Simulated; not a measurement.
Worked calculations on one periodic cell of amorphous zirconia (Zr$_{20}$O$_{40}$): Zr20O40, 60 atoms, volume 721.9 Å³, made by a melt-quench on the CHGNet potential and relaxed with DFT. O atoms were pushed apart under 1.9 Å during the dynamics, to hinder bonds among them. It is a model cell: composition and starting density were chosen by hand, and all elements were melted together. Level of theory: PBE, scalar-relativistic without spin-orbit coupling (plane waves to 420 eV, PAW). Sampling: a 2×2×2 Γ-centred mesh; Fermi-Dirac width 0.02 eV; no spin polarisation. Its volume was relaxed, its shape was free, and it stands at a mean pressure of 0.1 GPa with stress components up to 0.1 GPa; the relaxation ran on the zone centre alone. Its density went from a set 5.69 to 5.67 g/cm³. The cell is small and was quenched far faster than a real film, so it is one sample of the glass.

Total energies at the same level (extrapolated to zero smearing): the glass cell -106471.684 eV at 0.1 GPa; monoclinic ZrO2, relaxed, -21296.1357 eV for 12 atoms.

### Question
How much energy would crystallisation to that phase release at 0 K?

### Answer
Per atom: -106471.684/60 − (-21296.1357/12) = -1774.5281 − (-1774.6780) = +0.1499 eV. A formula unit has 3 atoms, so this is 3 × 0.1499 = 0.450 eV, or 43 kJ/mol (1 eV = 96.485 kJ/mol). A slowly cooled glass would probably release less, but one small cell sets no strict bound; no measured value is set beside it.

### Question
Count formal charges (Zr +4, O -2). What does the count lead one to expect at the Fermi level, and what does the calculation give?

### Answer
20 × (+4) + 40 × (-2) = 0. The charges balance, so the anion-derived valence states can be full and a gap can open. On this mesh the highest filled and lowest empty level lie 3.39 eV apart, the PBE gap of this cell.
